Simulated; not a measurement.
Consider a 64-atom cell of (Si,Ge) started in the diamond structure, site fractions Si 0.250, Ge 0.750, short-range order -0.12 among the nearest mixed sites of the first mixed sublattice (0 is random, a negative value favours unlike neighbours), space group P1 at the end. Its start:

```
CELL_PARAMETERS angstrom
     11.37650     0.00014    -0.00018
      0.00014    11.37658     0.00011
     -0.00018     0.00011    11.37649
ATOMIC_POSITIONS crystal
  Ge 0.49872 0.99428 0.00039
  Ge 0.75005 0.24903 0.99979
  Si 0.74965 0.99874 0.25095
  Ge 0.00129 0.99899 0.99917
  Ge 0.25183 0.25137 0.00124
  Ge 0.49638 0.49835 0.00153
  Ge 0.75095 0.75063 0.99468
  Si 0.25368 0.99629 0.24619
  Ge 0.49716 0.25100 0.24769
  Ge 0.75029 0.50097 0.25095
  Ge 0.50213 0.00178 0.50114
  Ge 0.74853 0.24720 0.50292
  Ge 0.74635 0.99886 0.74938
  Ge 0.00093 0.50621 0.99858
  Si 0.24891 0.75142 0.00451
  Ge 0.00313 0.25113 0.25283
  Ge 0.24671 0.49886 0.24671
  Ge 0.49718 0.75468 0.24771
  Ge 0.99984 0.99934 0.50102
  Ge 0.24987 0.25347 0.50009
  Ge 0.50057 0.50144 0.50555
  Si 0.74774 0.74823 0.50291
  Si 0.24756 0.99891 0.75126
  Ge 0.49890 0.24931 0.74563
  Ge 0.75117 0.50559 0.74957
  Ge 0.00266 0.74736 0.24714
  Ge 0.00195 0.49804 0.49831
  Ge 0.24951 0.75068 0.50065
  Si 0.00101 0.24932 0.74973
  Ge 0.25210 0.49850 0.74859
  Ge 0.50385 0.74954 0.75029
  Si 0.99821 0.74879 0.75325
  Ge 0.62532 0.12132 0.12688
  Ge 0.87732 0.37611 0.12447
  Ge 0.87296 0.12340 0.37308
  Ge 0.12819 0.12289 0.12769
  Si 0.37293 0.37607 0.12625
  Ge 0.62415 0.62667 0.12355
  Ge 0.87285 0.87567 0.12645
  Ge 0.37223 0.12288 0.37313
  Ge 0.62348 0.37457 0.37657
  Ge 0.87414 0.62838 0.37822
  Si 0.62430 0.12467 0.62636
  Ge 0.87664 0.37386 0.62756
  Ge 0.87666 0.12573 0.87161
  Si 0.12907 0.62706 0.12171
  Si 0.36944 0.87409 0.12335
  Si 0.12726 0.37624 0.37450
  Ge 0.37531 0.62344 0.37389
  Ge 0.62900 0.87403 0.37593
  Ge 0.12606 0.12578 0.62882
  Si 0.37573 0.37497 0.62392
  Si 0.62752 0.62776 0.62373
  Ge 0.87404 0.86986 0.62606
  Ge 0.37379 0.12242 0.87331
  Ge 0.62429 0.37608 0.87328
  Si 0.87724 0.62820 0.87234
  Ge 0.12707 0.87753 0.37121
  Ge 0.12188 0.62638 0.62800
  Ge 0.37470 0.87756 0.62834
  Ge 0.12292 0.37403 0.87379
  Ge 0.37240 0.62880 0.87752
  Si 0.62468 0.87474 0.87457
  Ge 0.12766 0.87048 0.87358
```

The mixing enthalpy is taken against the end members in the diamond type, relaxed in the same cell and mesh.

Method: PBE (plane waves to 420 eV, PAW). Spin–orbit coupling is left out; PBE gaps are too small against experiment. Its k-point mesh 2×2×2 shifted by 0.5, 0.5, 0.5, Fermi–Dirac width 0.01 eV.

```json
[
 {"end member": "Si", "weight": "0.250", "volume per atom (Å³)": "20.46", "PBE gap (eV)": "0.61"},
 {"end member": "Ge", "weight": "0.750", "volume per atom (Å³)": "23.89", "PBE gap (eV)": "0.00"}
]
```

Task: Predict the alloy's volume, bond lengths, mixing enthalpy and gap.

Result: 
```
Item                                                                                               Value
----------------------------------------------------------  --------------------------------------------
volume per atom                                                                                 22.86 Å³
Ge–Ge bonds (within 1.22 times the sum of covalent radii)   2.483 Å on average, from 2.469 to 2.504 (69)
Ge–Si bonds (within 1.22 times the sum of covalent radii)   2.433 Å on average, from 2.417 to 2.450 (54)
Si–Si bonds (within 1.22 times the sum of covalent radii)    2.386 Å on average, from 2.373 to 2.396 (5)
mixing enthalpy per site of the mixed sublattice                                                  13 meV
departure of the mean lattice parameter from Vegard's line                                        -0.2 %
PBE gap over the mesh and listed points off it                                                   0.25 eV
```
